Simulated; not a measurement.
**Pressure series in CoAs**

The parent structure is CoAs (space group Pnma, No. 62; a = 5.238 Å, b = 3.428 Å, c = 5.725 Å; non-magnetic; a cell from a computed database, its experimental status unchecked).

Cell and atoms are relaxed at each pressure.

Method: PBEsol/PAW, scalar-relativistic without spin-orbit coupling.

Notes on the quantities. enthalpy: H = E + PV relative to the base's energy.

| change | enthalpy | volume per atom |
|---|---|---|
| base | – | 12.85 Å³ |
| pressure −2 GPa | -0.16 eV/atom | 13.00 Å³ |
| pressure −1 GPa | -0.08 eV/atom | 12.92 Å³ |
| pressure 0.3 GPa | +0.02 eV/atom | 12.82 Å³ |
| pressure 0.7 GPa | +0.06 eV/atom | 12.80 Å³ |
| pressure 1.5 GPa | +0.12 eV/atom | 12.74 Å³ |
| pressure 3 GPa | +0.24 eV/atom | 12.64 Å³ |
| pressure 5 GPa | +0.40 eV/atom | 12.51 Å³ |
| pressure 7.5 GPa | +0.59 eV/atom | 12.36 Å³ |
| pressure 10 GPa | +0.78 eV/atom | 12.22 Å³ |

Load acts through the strain it causes; cell and atoms are relaxed under it. No phonon test of stability was made. Competing high-pressure phases were not computed. Seeded moments were not kept for the base. The final runs are not spin-polarised.
